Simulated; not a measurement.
Defect calculation: B_Si+C_Si in silicon

Level of theory: PBE, PAW (plane waves to 420 eV). A supercell of 216 sites (3×3×3 repeats of a cell of 8 atoms) was used; the energies come from a 2×2×2 shifted sampling of its zone. Sites at the start: the Si site; Si 2.37 Å away. Finite-size correction: monopole term and site-potential alignment. Dielectric constants: PBE linear response of the host. Host gap at this level: 0.61 eV. These values are not converged in cell size to better than tenths of an eV. PBE underestimates the host's gap, which shifts levels and can delocalise carriers. Spin–orbit coupling is left out. Each state is the lowest found from its start.

The name describes the start; the neighbours show where the atoms ended.

Charges with a result: +1, 0, −1. Others weren't obtained, and one of them could lie lower, also by skipping a charge.

| charge | moment (μB) | point group | largest move off a lattice site (Å) | neighbours of the last C atom of the defect at the end (Å) | image correction with alignment (eV) |
|---|---|---|---|---|---|
| +1† | not spin-polarised | – | 0.41 | B 1.77, Si 2.03, Si 2.04, Si 2.04, Si 3.37, Si 3.37, Si 3.37 | -0.03 |
| 0† | quenched | – | 0.41 | B 1.78, Si 2.03, Si 2.03, Si 2.03, Si 3.37, Si 3.37, Si 3.37 | 0.00 |
| −1 | not spin-polarised | C3v | 0.41 | B 1.79, Si 2.03, Si 2.03, Si 2.03, Si 3.37, Si 3.37, Si 3.37 | 0.14 |

† Not settled in this cell, so no level is given: charge +1: a level filled in part, carriers not clearly localised, level within 0.1 eV of a band edge or past it; charge 0: a level filled in part, carriers not clearly localised, level within 0.1 eV of a band edge or past it.

Point groups are those of the whole cell at tolerances of 0.03 and 0.1 Å ("near" where only the looser one holds); none is given for unsettled states.

Starting moments that weren't kept: charge 0 began with 1 μB and ended with 0.0.

All states together cost roughly 4 core-hours.
